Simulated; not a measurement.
Start from SnO2 (space group P4_2/nmc, No. 137; a = 3.558 Å, c = 5.403 Å; a hypothetical phase, not in the database extracts checked).

Levels (PAW): PBEsol (420 eV, spin-orbit coupling left out); HSE06 (420 eV, without spin-orbit coupling).

Its gap is 0.93 eV with PBEsol and 2.47 eV with HSE06.

The change: cell and atoms relaxed at a pressure of 3 GPa.

With PBEsol the gap becomes 1.03 eV.

Question: If the HSE06 correction stayed the same, what would the HSE06 gap be, and what does the HSE06 run give?

Answer: A rigid correction of +1.54 eV gives 2.57 eV. The HSE06 run gives 2.58 eV, so the two effects roughly add.

Single points use the geometry relaxed with PBEsol. The hybrid gap comes from the SCF mesh plus the semilocal run's edge points and a few special points and is an upper bound. Load acts through the strain it causes; cell and atoms are relaxed under it. Whether these cells are dynamically stable was not tested. No dispersion term is included in the PBEsol runs.
